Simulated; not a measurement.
```yaml
crystal:
  lattice:
    - [9.80709, 0.00000, 0.00000]
    - [-4.90355, 8.49319, 0.00000]
    - [0.00000, 0.00000, 26.49000]
  atoms:
    - { symbol: Se, position: [0.23604, 0.04840, 0.34269] }
    - { symbol: Se, position: [0.38196, 0.47708, 0.34183] }
    - { symbol: Se, position: [0.52292, 0.90488, 0.34183] }
    - { symbol: Se, position: [0.66667, 0.33333, 0.34134] }
    - { symbol: Se, position: [0.81236, 0.76396, 0.34269] }
    - { symbol: Se, position: [0.95160, 0.18764, 0.34269] }
    - { symbol: Se, position: [0.09512, 0.61804, 0.34183] }
    - { symbol: Pt, position: [0.00000, 0.00000, 0.39390] }
    - { symbol: Pt, position: [0.14267, 0.42740, 0.39193] }
    - { symbol: Pt, position: [0.28473, 0.85733, 0.39193] }
    - { symbol: Pt, position: [0.42928, 0.28671, 0.39204] }
    - { symbol: Pt, position: [0.57260, 0.71527, 0.39193] }
    - { symbol: Pt, position: [0.71329, 0.14257, 0.39204] }
    - { symbol: Pt, position: [0.85743, 0.57072, 0.39204] }
    - { symbol: Se, position: [0.19370, 0.23985, 0.44273] }
    - { symbol: Se, position: [0.33333, 0.66667, 0.44021] }
    - { symbol: Se, position: [0.47494, 0.09578, 0.44183] }
    - { symbol: Se, position: [0.62084, 0.52506, 0.44183] }
    - { symbol: Se, position: [0.76015, 0.95385, 0.44273] }
    - { symbol: Se, position: [0.90422, 0.37916, 0.44183] }
    - { symbol: Se, position: [0.04615, 0.80630, 0.44273] }
    - { symbol: Se, position: [0.33333, 0.66667, 0.55979] }
    - { symbol: Se, position: [0.19370, 0.95385, 0.55727] }
    - { symbol: Se, position: [0.47494, 0.37916, 0.55817] }
    - { symbol: Se, position: [0.76015, 0.80630, 0.55727] }
    - { symbol: Se, position: [0.62084, 0.09578, 0.55817] }
    - { symbol: Se, position: [0.90422, 0.52506, 0.55817] }
    - { symbol: Se, position: [0.04615, 0.23985, 0.55727] }
    - { symbol: Pt, position: [0.14267, 0.71527, 0.60807] }
    - { symbol: Pt, position: [0.00000, 0.00000, 0.60610] }
    - { symbol: Pt, position: [0.28473, 0.42740, 0.60807] }
    - { symbol: Pt, position: [0.57260, 0.85733, 0.60807] }
    - { symbol: Pt, position: [0.42928, 0.14257, 0.60796] }
    - { symbol: Pt, position: [0.71329, 0.57072, 0.60796] }
    - { symbol: Pt, position: [0.85743, 0.28671, 0.60796] }
    - { symbol: Se, position: [0.38196, 0.90488, 0.65817] }
    - { symbol: Se, position: [0.23604, 0.18764, 0.65731] }
    - { symbol: Se, position: [0.52292, 0.61804, 0.65817] }
    - { symbol: Se, position: [0.81236, 0.04840, 0.65731] }
    - { symbol: Se, position: [0.66667, 0.33333, 0.65866] }
    - { symbol: Se, position: [0.95160, 0.76396, 0.65731] }
    - { symbol: Se, position: [0.09512, 0.47708, 0.65817] }
```

The numbers are results of PBE+D3(BJ) (plane waves to 420 eV, PAW), not measurements. Scalar-relativistic, without spin–orbit coupling; PBE gaps are too small against experiment. Its k-point mesh 4×4×1, Fermi–Dirac width 0.01 eV. A dipole correction is on.

Q: Name the layers and their stacking, and give its binding and gap.

A: 2 layers of PtSe2, twisted by 21.8° (PtSe2 octahedral (1T)).
```
Property                                                                         Result
---------------------------------------------------------------------  ----------------
step of the vacuum level across the stack (top less bottom)                     0.00 eV
interaction energy of the frozen layers                                    -24.9 meV/Å²
interaction energy without the D3 term at this geometry                     +5.1 meV/Å²
PBE gap over the mesh and listed points off it                                  0.76 eV
valence and conduction edges under the vacuum level of the lower face  5.16 and 4.40 eV
```
